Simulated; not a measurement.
Unnamed-code run on MnCoN2 (R3m, 4 atoms in the cell): self-consistent single point.

Computed with PBEsol+U, PAW files made with PBE (plane waves; the unnamed code).

```
CELL_PARAMETERS angstrom
      1.46372     0.84508     4.75274
     -1.46372     0.84508     4.75274
      0.00000    -1.69016     4.75274
ATOMIC_POSITIONS crystal
  Mn 0.18639 0.18639 0.18639
  Co 0.69069 0.69069 0.69069
  N  0.06623 0.06623 0.06623
  N  0.56120 0.56120 0.56120
```

Reference input (self-consistent single point, DFT, PBEsol, plane waves, PAW files made with PBE): kpoints.mp_grid.grid = 12 12 12; hamiltonian.xc = pbesol; hamiltonian.pseudopotentials = {kind: paw} (the program's default PAW files); scf.occupations.method = gaussian; scf.occupations.width = 0.02 Ry. This run's input differs from it in these lines:

Unnamed-code input:
```diff
@@ -15,2 +15,6 @@
   pseudopotentials: { paw: { folder: ./paw }, kind: paw }
+  hubbard:
+    sites:
+      - { species: Co, l: d, u_eff: 6.0 }
+    projectors: ortho-atomic
 scf:
```

Log, with long lists cut:

```
SCF iter   1: F=—  HF=-9715.410638 eV  |F-HF|=—  |Δ(HF+E_count)|=         —  Δρ=1.38e-1  dr2=7.31e0  ethr=3.10e-3  ⟨swp⟩=4.0  Hψ=16678  notcnv=0
all-band conjugate gradients solve this SCF's bands
preconditioner: auto → Kerker (q_TF=auto, 2.809 Å⁻¹)
SCF iter   2: F=—  HF=-9716.028757 eV  |F-HF|=—  |Δ(HF+E_count)|=   6.18e-1  Δρ=2.54e-1  dr2=2.39e1  ethr=3.10e-3  ⟨swp⟩=2.7  Hψ=10886  notcnv=0  defer=57  recentre
   [... lines left out ...]
SCF iter  14: F=—  HF=-9715.023346 eV  |F-HF|=—  |Δ(HF+E_count)|=   8.14e-8  Δρ=2.70e-5  dr2=2.26e-7  ethr=5.76e-9  ⟨swp⟩=1.0  Hψ=4870  notcnv=0  defer=48
SCF iter  15: F=-9715.023346 eV  HF=-9715.023346 eV  |F-HF|=4.35e-8  |Δ(HF+E_count)|=   2.11e-8  Δρ=1.25e-5  dr2=4.78e-8  ethr=2.38e-10  ⟨swp⟩=5.9  Hψ=17394  notcnv=0
the last iteration of the SCF fills more bands at one k-point than at another …
SCF 1 converged in 15 iterations: F = -9715.023346 eV  dr2 = 4.78e-8
Free energy (F): -9715.023346 eV
Internal energy: -9714.926683 eV  (E = F + TS)
E sigma→0 (E₀):  -9714.975014 eV
Entropy (-TS):   -0.096664 eV (-24.166 meV/atom)
Fermi energy:    15.854160 eV
--- Forces (eV/Å), atoms counted from 1 ---
  atom   1  Mn    -0.00000000    -0.00000000    -0.00847527
  atom   2  Co     0.00000000    -0.00000000    -0.09694751
  atom   3  N      0.00000000     0.00000000     0.27511045
  atom   4  N      0.00000000     0.00000000    -0.16969449
--- Stress (GPa, compression-positive) ---
       16.858694       0.000000       0.000000
        0.000000      16.858694       0.000000
        0.000000       0.000000      15.635028
  P = ⅓ Tr σ = 16.4508 GPa (164.508 kbar)
  The stress holds the Pulay correction. Without it, at fixed plane waves, as pw.x and ABINIT print it: P = 15.9270 GPa
Occupation matrices written to occupation_matrices
```

The run converged in 15 iterations. Against the reference run the pressure stays near 16.45 GPa while the zz stress (positive for compression) goes from 16.57 to 15.64 GPa and the largest force, on the first N atom in both runs, reverses its direction: its z component goes from -0.330 to +0.275 eV/Å.

The starting cell comes from a database of computed structures (which also holds hypothetical and non-ambient phases and stackings), without a prior relaxation at this level. Its lattice was rescaled by a random factor within 2.5 % of one. Spin polarisation is off, so a magnetic state, if there is one, cannot be reached. The U value is a test value, and with U on an open shell several self-consistent states can exist. With a pressure of about 16 GPa the cell is away from its equilibrium volume at this level. The unnamed code's pressure includes its estimate of the finite-basis (Pulay) stress. Without the estimate this run gives 15.93 GPa.
